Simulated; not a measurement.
A relaxed cell of amorphous As$_{48}$Se$_{72}$ (4.91 g/cm³) is scaled in volume and its atoms relax again. Calculation: PBE-D3(BJ), scalar-relativistic without spin-orbit coupling, PAW (unnamed code default set, large-core Se) (plane waves to 420 eV). Sampling: the zone centre alone; Fermi-Dirac width 0.05 eV; no spin polarisation.

The cell was made by melting and quenching with the CHGNet potential and then relaxed with DFT. The hot cell started wider than the set density and was brought back towards it in steps. It is the lowest in DFT energy of 8 quenches. It is a model cell: composition and starting density were chosen by hand, and all elements were melted together. The geometry includes D3(BJ) dispersion. Its density started from a set value of 4.55 and ended at 4.91 g/cm³. The simulated quench (nominally 46 K/ps over its main leg) is rapid and tends to freeze in more defects than a deposited or slowly cooled glass has. A cell of this size samples the disorder only roughly. Volume and shape were free in the relaxation. On a 2×2×2 Γ-centred mesh force components of up to 0.26 eV/Å stay, since the relaxation ran on the zone centre alone.

Neighbours within As-As 2.86 Å, As-Se 2.76 Å, Se-Se 2.76 Å count as bonded.

Unscaled, the mean coordination (metal atoms count anions alone where O, N, F or Cl are present) is As 3.10, Se 2.04.

Question: The volume is changed by -3 % at fixed cell shape. Give density, energy change, pressure and coordination once the atoms have relaxed.

Answer: 
```json
[
 {"volume change": "-3 %", "density (g/cm3)": "5.06", "energy change (meV/atom)": "+1", "pressure (GPa)": "0.6", "coordination As": "3.10", "coordination Se": "2.04"}
]
```
